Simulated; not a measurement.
**TiBe12, response to strain**

Start from TiBe$_{12}$ (space group P6/mmm, No. 191; a = 4.2122 Å, c = 7.2936 Å; a cell from a computed database, its experimental status unchecked). Axes: x lies along a and z along c of the hexagonal cell.

Strains are applied to the cell and any free atomic positions relax.

All numbers come from PBEsol, PAW, 420 eV (no spin-orbit coupling).

Notes on the quantities. energy relative to the base: free energy F; pressure: mean of the normal stresses, compression positive.

```tsv
variant	energy relative to the base	space group	volume per atom	pressure
base	0 meV/atom	P6/mmm (No. 191)	8.62 Å³	0.0 GPa
uniaxial strain ε_xx = −2.78 %	+5.0 meV/atom	Cmmm (No. 65)	8.38 Å³	3.7 GPa
uniaxial strain ε_yy = +0.51 %	+0.2 meV/atom	Cmmm (No. 65)	8.66 Å³	-0.6 GPa
uniaxial strain ε_zz = −2.31 %	+5.0 meV/atom	P6/mmm (No. 191)	8.42 Å³	3.1 GPa
tensor shear ε_xz = −0.98 %	+0.2 meV/atom	C2/m (No. 12)	8.62 Å³	0.0 GPa
```

Without a gap, meshes like the base's 10×10×5 leave anisotropic stresses uncertain by several tenths of a GPa, and small strain energies with them. No phonon test of stability was made. All final runs are without spin polarisation. TiBe12 has a high density of states at the Fermi level and may be magnetic at this level.
